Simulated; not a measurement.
The program on YbAg (Pm-3m, 2 atoms in the cell)

The first run did not converge. Several remedies were tried. Method: DFT, PBEsol, plane waves, default PAW files made with PBE.

The input file:

Input:
```yaml
crystal:
  lattice:
    - [3.678700, 0.000000, 0.000000]
    - [0.000000, 3.678700, 0.000000]
    - [0.000000, 0.000000, 3.678700]
  atoms:
    - { symbol: Ag, position: [0.000000, 0.000000, 0.000000] }
    - { symbol: Yb, position: [0.500000, 0.500000, 0.500000], spin: 1.0 }
basis:
  ecutwfc: 420.0 eV
kpoints:
  mp_grid:
    grid: [6, 6, 6]
hamiltonian:
  xc: pbesol
  pseudopotentials:
    kind: paw
magnetization:
  spin_polarized: true
scf:
  occupations:
    method: methfessel_paxton
    width: 0.1 eV
output:
  forces: true
  eigenvalues: true
  stress: true
```

Log, with long lists cut:

```
SCF iter   1: F=—  HF=-21199.880541 eV  |F-HF|=—  |Δ(HF+E_count)|=         —  Δρ=4.33e-2 (↑4.33e-2 ↓3.95e-2)  dr2=2.91e0  dr2_m=2.21e-1  M=0.251 μB ∫|m|=0.268 μB  β_m=0.30  ethr=3.10e-3  ⟨swp⟩=5.1  Hψ=4771  notcnv=0
Mixer restart at iter 1: flushing history
all-band conjugate gradients solve this SCF's bands
preconditioner: auto → Kerker (q_TF=auto, 2.662 Å⁻¹)
spin=Collinear: Kerker preconditioning applied to the charge; magnetization (m = ρ↑ − ρ↓) channel mixes plain (no charge-response kernel on spin).
   [... lines left out ...]
SCF iter 199: F=—  HF=-21199.331268 eV  |F-HF|=—  |Δ(HF+E_count)|=   3.94e-4  S|Δr|=    0.00e0  Δρ=2.98e-3 (↑2.98e-3 ↓2.98e-3)  dr2=1.65e-2  dr2_m=4.03e-10  M=-0.000 μB ∫|m|=0.000 μB  β_m=0.00  ethr=1.00e-12  ⟨swp⟩=4.2  Hψ=6518  notcnv=0
SCF iter 200: F=—  HF=-21199.331120 eV  |F-HF|=—  |Δ(HF+E_count)|=   1.48e-4  S|Δr|=    0.00e0  Δρ=2.93e-3 (↑2.93e-3 ↓2.92e-3)  dr2=1.58e-2  dr2_m=5.43e-10  M=-0.000 μB ∫|m|=0.000 μB  β_m=0.00  ethr=1.00e-12  ⟨swp⟩=3.4  Hψ=5648  notcnv=0
this SCF's setup event announced max_iter 100: a count that the input left out, which gives way to 200 iterations because this SCF has not converged …
Error: did not converge after 200 iterations: dr2 = 1.58e-2 (threshold 1.00e-7), under the density mixer `msr1`, which `scf.mixing.algorithm: auto` chose by the deck's other keys (type `scf.mixing.algorithm: msr1` to keep it); raise `scf.max_iter`, which need not help a stalled SCF, or adjust the mixing (`scf.mixing`) or, under a smearing, its width (`scf.occupations.width`, in either direction: another width is another result); this SCF holds its density and magnetisation to the symmetry operations that it keeps, and cannot end on a state that breaks one of them: if the state sought breaks one, re-run with `crystal.symmetry.detect: false`, without `crystal.symmetry.time_reversal: [...]
```

Question: Which changes of the SCF settings fix it?

Answer: One answer among several that fit: Convergence came with: scf.mixing.preconditioner: default → kerker; scf.mixing.q_tf: default → 0.5; or, separately, scf.mixing.algorithm: default → broyden; scf.mixing.beta: default → 0.2; or scf.mixing.preconditioner: default → kerker; scf.mixing.q_tf: default → 1.5; or scf.occupations.method: methfessel_paxton → fermi_dirac; scf.occupations.width: 0.1 eV → 0.2 eV.

```
change                                                                                              ending  iterations  energy (eV/atom)  net moment (μB/atom)
-----------------------------------------------------------------------------------------------  ---------  ----------  ----------------  --------------------
scf.mixing.preconditioner: default → kerker; scf.mixing.q_tf: default → 0.5                      converged          83       -10599.6623                  0.00
scf.mixing.algorithm: default → broyden; scf.mixing.beta: default → 0.2                          converged          47       -10599.6623                  0.00
scf.mixing.preconditioner: default → kerker; scf.mixing.q_tf: default → 1.5                      converged          65       -10599.6623                  0.00
scf.occupations.method: methfessel_paxton → fermi_dirac; scf.occupations.width: 0.1 eV → 0.2 eV  converged          12       -10599.7786                  0.00
```

The energies are free energies, which include the smearing's entropy term. The last row is lower mainly because of its different smearing, not because it found a lower state.

The starting cell comes from a database of published, mostly measured structures (it also holds non-ambient and calculated ones), without a prior relaxation at this level.
